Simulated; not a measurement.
Structure of liquid or glassy (it is in mid-quench) In10Ga10Zn5O35 (periodic cell): The frame is taken from the quench, at a set temperature of 1522 K (mean kinetic temperature of the ramp that ends there 1597 K), run with the CHGNet potential and a short-range wall. O atoms were pushed apart under 1.9 Å during the dynamics, to hinder bonds among them. The volume is set by the preparation, not predicted. It is a model cell: composition and starting density were chosen by hand, and all elements were melted together. Levels lie close to the Fermi energy in this frame, and no moments were tried. The stretch lasted under a few ps.

```
CELL_PARAMETERS angstrom
      9.14361     0.00000     0.00000
      0.00000     9.14361     0.00000
      0.00000     0.00000     9.14361
ATOMIC_POSITIONS crystal
  In 0.85686 0.23317 0.13914
  In 0.45710 0.55330 0.68892
  In 0.17883 0.18648 0.83082
  In 0.14349 0.93150 0.11175
  In 0.72663 0.62065 0.04391
  In 0.11513 0.78529 0.74433
  In 0.22861 0.31465 0.21237
  In 0.11995 0.05960 0.51358
  In 0.15401 0.68039 0.39709
  In 0.54801 0.26862 0.93752
  Ga 0.86230 0.51607 0.36955
  Ga 0.55694 0.90855 0.79953
  Ga 0.38413 0.59453 0.04026
  Ga 0.14305 0.39508 0.60517
  Ga 0.50111 0.88197 0.46308
  Ga 0.06243 0.56744 0.05168
  Ga 0.49278 0.20752 0.62360
  Ga 0.83376 0.90076 0.29239
  Ga 0.79194 0.81203 0.58009
  Ga 0.57710 0.23818 0.32497
  Zn 0.54120 0.95893 0.13315
  Zn 0.84266 0.96957 0.97227
  Zn 0.49593 0.60482 0.33309
  Zn 0.83306 0.17837 0.66026
  Zn 0.83532 0.51831 0.70961
  O  0.72262 0.85960 0.09434
  O  0.48057 0.00619 0.62611
  O  0.36294 0.29579 0.76522
  O  0.94379 0.04504 0.19709
  O  0.46457 0.30448 0.15249
  O  0.45883 0.73657 0.18125
  O  0.69500 0.63208 0.63621
  O  0.44829 0.31283 0.47705
  O  0.70743 0.52658 0.25537
  O  0.77245 0.21735 0.35564
  O  0.18615 0.98941 0.70034
  O  0.68475 0.81627 0.40231
  O  0.17961 0.16528 0.06021
  O  0.95257 0.72385 0.23276
  O  0.03276 0.97835 0.89190
  O  0.85010 0.99675 0.55702
  O  0.22606 0.56093 0.64807
  O  0.55230 0.49870 0.95885
  O  0.50106 0.01623 0.94346
  O  0.01558 0.25587 0.71261
  O  0.17805 0.73496 0.01375
  O  0.40437 0.76094 0.81139
  O  0.91502 0.57999 0.92894
  O  0.77694 0.19666 0.92903
  O  0.96161 0.41451 0.19595
  O  0.73556 0.81920 0.78607
  O  0.51730 0.04592 0.32914
  O  0.23365 0.47375 0.02826
  O  0.64149 0.27469 0.71453
  O  0.40713 0.70809 0.52067
  O  0.27082 0.49321 0.33115
  O  0.93095 0.45660 0.53905
  O  0.20782 0.89497 0.31792
  O  0.13120 0.27184 0.44187
  O  0.00745 0.78474 0.54978
```

The numbers are results of PBE, scalar-relativistic without spin-orbit coupling (plane waves to 420 eV, PAW), not measurements. Sampling: the zone centre alone; Fermi-Dirac width 0.1 eV; no spin polarisation. One k-point is coarse where levels lie close to the Fermi energy, as here: forces can move by some tenths of an eV/Å on a denser mesh.

**Question.** What static pressure (without the ions' kinetic part) does the frame have on this sampling and cutoff?

**Answer.** 6.31 GPa

**Question.** Which atoms bear the largest forces, and how large is the r.m.s. force component?

**Answer.** In3 (4.48 eV/Å along [0.12, -0.60, 0.79]), O54 (3.75 eV/Å along [0.90, 0.38, 0.22]), In8 (3.61 eV/Å along [-0.38, -0.16, -0.91]), In6 (3.56 eV/Å along [0.42, -0.16, 0.89]), O33 (3.54 eV/Å along [0.09, 0.51, -0.85]), O44 (3.52 eV/Å along [-0.28, 0.88, 0.38]), Ga14 (3.31 eV/Å along [-0.65, -0.45, -0.61]), O48 (3.29 eV/Å along [-0.49, -0.11, -0.86]). The r.m.s. component is 1.32 eV/Å.
